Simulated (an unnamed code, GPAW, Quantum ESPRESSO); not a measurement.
# Code comparison for NbAs (I4_1md, 4 atoms in the cell)

Self-consistent single point.

```
NbAs
1.0
   -1.70848     1.70848     5.82059
    1.70848    -1.70848     5.82059
    1.70848     1.70848    -5.82059
Nb As
2 2
Direct
  0.74972   0.74972   0.00000
  0.49972   0.99972   0.50000
  0.16728   0.16728   0.00000
  0.91728   0.41728   0.50000
```

Shared settings, as the unnamed code writes them: kpoints.mp_grid.grid = 3 3 3; scf.occupations.method = gaussian; scf.occupations.width = 0.1 eV. Potentials and cutoffs stand in the table.

| code | model | pressure (GPa) | largest force (eV/Å) | cutoff |
|---|---|---|---|---|
| unnamed code | PBE, default PAW files | 8.73 | 0.044 | 420 eV |
| GPAW | PBE, GPAW PAW datasets PBE (gpaw-data 1.0.1) | 8.45 | 0.042 | 600 eV |
| Quantum ESPRESSO | PBE, GBRV 1.5 ultrasoft (PBE) pseudopotentials | 9.32 | 0.044 | 40 Ry |

On the unnamed code's run: spin polarisation is off.

The spread over the programs that give each value: pressure within 0.87 GPa; largest force within 0.002 eV/Å.

The unnamed code's pressure is given at a fixed set of plane waves, as the other plane-wave codes print theirs; with its correction for the finite basis it is 8.76 GPa.

On the base mesh (8 8 8) the same programs gave: the unnamed code pressure 7.76 GPa; Quantum ESPRESSO pressure 8.33 GPa; GPAW pressure 7.44 GPa.

The values differ from the base mesh's, so the mesh still matters here: the table compares the programs at equal settings.

The starting cell comes from a database of computed structures (which also holds hypothetical and non-ambient phases and stackings), without a prior relaxation at this level. Its lattice was rescaled by a random factor within 2.5 % of one.

Left out of this page: ABINIT and FLEUR (with a known weakness of the program); Elk (not drawn, or without a comparable value); SIESTA (unsound by tests on forces, stress, charge or solver warnings).

Keys are those of the unnamed code.
